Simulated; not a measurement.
**PbI₂ (P3m1, No. 156, 30 atoms in the cell; start mp-580202)**

The numbers are results of LDA (plane waves, PAW), not measurements.

Numerical settings: plane-wave cutoff 520 eV, 6×6×1 k mesh (along the axes of the cell as run), Fermi–Dirac smearing 0.01 eV, scalar-relativistic PAW data made under PBE.

Cell (relaxed at this level):

PbI₂ has the trigonal space group P3m1 (No. 156), Pearson symbol hP30. Lattice parameters: a = 4.4685 Å, b = 4.4685 Å, c = 67.9011 Å, α = 90.00°, β = 90.00°, γ = 120.00°. Pb1 on 1a is surrounded by 6 I at 3.182 Å (octahedral). Pb2 on 1b sees 6 I at 3.183 Å (octahedral). Pb3 on 1b sees 6 I at 3.183 Å (octahedral). Pb4 on 1b is coordinated by 6 I at 3.182 Å (octahedral). Pb5 on 1a is surrounded by 6 I at 3.182 Å (octahedral). Pb6 on 1b is surrounded by 6 I at 3.183 Å (octahedral). Pb7 on 1b is surrounded by 6 I at 3.182 Å (octahedral). Pb8 on 1b is surrounded by 6 I at 3.183 Å (octahedral). 22 further independent sites are not listed. (Neighbours: up to the widest gap in distance over summed covalent radii, below 1.35, at either atom; cation-cation and far metal-metal contacts left out.)

```
Quantity    Value
--------  -------
band gap  1.91 eV
```

Spin–orbit coupling is not included; with these elements it can move the gap by several tenths of an eV or more.

The computed numbers hold no vibrational or temperature effects.

A start named mp-… is a Materials Project structure, which need not be a measured phase.
